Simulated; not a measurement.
Consider a 16-atom supercell of GeSe in the GeS type structure (space group Pnma, No. 62; layered, stacked along the Cartesian x axis) at its relaxed geometry.

```
CELL_PARAMETERS angstrom
     10.51968     0.00000     0.00000
      0.00000     3.82380    -4.14220
      0.00000     3.82380     4.14220
ATOMIC_POSITIONS crystal
  Ge 0.61625 0.07631 0.67369
  Ge 0.61625 0.57631 0.17369
  Ge 0.88375 0.07631 0.17369
  Ge 0.88375 0.57631 0.67369
  Ge 0.38375 0.92369 0.32631
  Ge 0.38375 0.42369 0.82631
  Ge 0.11625 0.92369 0.82631
  Ge 0.11625 0.42369 0.32631
  Se 0.35697 0.87894 0.87106
  Se 0.35697 0.37894 0.37106
  Se 0.14303 0.87894 0.37106
  Se 0.14303 0.37894 0.87106
  Se 0.64303 0.12106 0.12894
  Se 0.64303 0.62106 0.62894
  Se 0.85697 0.12106 0.62894
  Se 0.85697 0.62106 0.12894
```

Computed with Kohn–Sham DFT with the PBEsol-D3(BJ) functional, run with PAW and 420 eV plane waves, spin-orbit coupling left out, earlier PAW set.

Before the change:

```
Quantity   Result
--------  -------
Pressure  0.0 GPa
```

The change: a neutral C on a Ge site, atoms relaxed at fixed cell, starting from a slightly rattled geometry.

Q: Estimate the effect on the shift of the substituted atom off its lattice site.

A: The shift of the substituted atom off its lattice site comes out as 0.43 Å.

Q: How does this affect the pressure?

A: The pressure goes from zero to -1.2 GPa.

Q: Predict the new largest displacement of a host atom from its site in the perfect cell.

A: The largest displacement of a host atom from its site in the perfect cell comes out as 0.44 Å.

The cell is small, so the values are those of an ordered compound at a high defect concentration; dilute-limit values will differ. Seeded moments were not kept for C on a Ge site. The defect cell is spin-polarised and ends with 0.0 μB.
